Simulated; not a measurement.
hcp Ti (0 0 1) on silicon (1 1 1), C on 2 of 4 substrate sites at each interface (film strained to the substrate, faces as cut)

A periodic stack without vacuum, hcp Ti (0 0 1) on silicon (1 1 1), C on 2 of 4 substrate sites at each interface (film strained to the substrate, faces as cut): substrate slab C4Si36, film Ti28, surface cells [[0, -2], [2, -2]] and [[-3, -1], [-2, -3]], film strained by -0.5 and -0.5 %, faces Si/Si and Ti/Ti as cut (like faces can put a slab off its formula).

The start was prepared with a machine-learned potential, and the result is one local minimum, with the in-plane cell held and each force component under 0.04 eV/Å. The film has lost its flat hcp layers, and the two sides interpenetrate at both interfaces, so the gaps between their outermost planes are negative.

Computed with PBE (plane waves to 420 eV, PAW). Spin–orbit coupling is left out; the runs are not spin-polarised; PBE gaps are too small against experiment. Its k-point mesh 4×4×1, Fermi–Dirac width 0.05 eV.

- interface area = 51.8 Å²
- period = 22.93 Å
- gaps between the outermost planes at the two interfaces = -2.19 and -2.88 Å
- Si–Ti contacts across the interfaces within 1.22 times the sum of covalent radii = 67, mean 2.74 Å
- C–Ti contacts across the interfaces within 1.22 times the sum of covalent radii = 19, mean 2.14 Å

```xyz
68
Lattice="7.7336 -0.0022 0.1839 3.8658 6.6971 0.2153 -0.1101 1.5353 22.9627" Properties=species:S:1:pos:R:3 pbc="T T T"
C      2.7559     1.2076     0.6664
C      6.7062     1.2606     0.7061
Si     4.3216     4.8917    -1.2456
Si     6.7818     4.7565    -1.8067
Si     2.8322     1.1503     2.5265
Si     6.7721     1.1180     2.6042
Si     5.1116     4.4235     2.4848
Si     8.8273     4.6306     2.1569
Si    10.7935     5.3892     3.5826
Si     6.9502     5.5769     3.3952
Si     8.6916     2.4547     3.4671
Si     4.8155     2.2478     3.3276
Si    10.6863     5.4913     5.9238
Si     6.8526     5.5150     5.7649
Si     8.7104     2.1924     5.8045
Si     4.8502     2.1463     5.6905
Si     6.7518     3.2800     6.5374
Si     2.9169     3.2470     6.4811
Si     8.7329     6.6130     6.6657
Si     4.8873     6.6160     6.5165
Si     6.7343     3.2231     8.9010
Si     2.8520     3.2004     8.8498
Si     8.6763     6.5580     9.0290
Si     4.8057     6.5722     8.9062
Si     2.8532     0.9449     9.5825
Si     6.7196     0.9781     9.6461
Si     4.7811     4.3200     9.6456
Si     8.6405     4.3215     9.7667
Si     2.7611     0.9981    11.9386
Si     6.6617     1.0544    11.9953
Si     4.7430     4.2965    11.9893
Si     8.6072     4.2999    12.1179
Si     2.7565     5.4148    12.8147
Si     6.6895     5.3631    12.9944
Si     0.8363     2.1407    12.8531
Si     4.6593     2.0581    12.9394
C      2.6547     5.3557    14.6972
C      6.6248     5.2663    14.8895
Si     0.6082     1.3205    16.5804
Si     4.6219     1.9493    15.3333
Ti     3.0643     7.4119    14.5737
Ti     8.4720     5.8956    15.7152
Ti     9.8948     3.3269    15.3489
Ti     7.0221     3.3262    15.6754
Ti     5.8221     0.9599    17.4400
Ti     4.6532     4.5246    14.5428
Ti     2.2181     0.6129    14.4916
Ti    10.8380     9.6113    19.0589
Ti     3.0600     1.3257    17.3030
Ti     7.8127     5.7711    18.9080
Ti     5.9611     5.5772    16.9665
Ti     4.5006     3.4997    17.5020
Ti     3.2340     5.6006    16.7968
Ti     1.2801     3.7829    17.4127
Ti     2.8888     8.7442    21.6665
Ti     8.2452     8.2689    20.3524
Ti    10.4219     5.9432    19.8897
Ti     5.1947     4.3964    20.2343
Ti     8.2046     4.1568    21.1118
Ti     2.5356     3.2022    19.5590
Ti     1.1663     0.7074    19.1577
Ti    10.9924     7.3459    24.1585
Ti     4.6076     2.0836    23.5772
Ti     8.9072     6.3696    22.4929
Ti     5.8169     8.3718    22.2503
Ti     5.9174     4.7921    23.1542
Ti     3.1096     4.1925    22.0955
Ti     0.7862     3.7080    23.7255
```
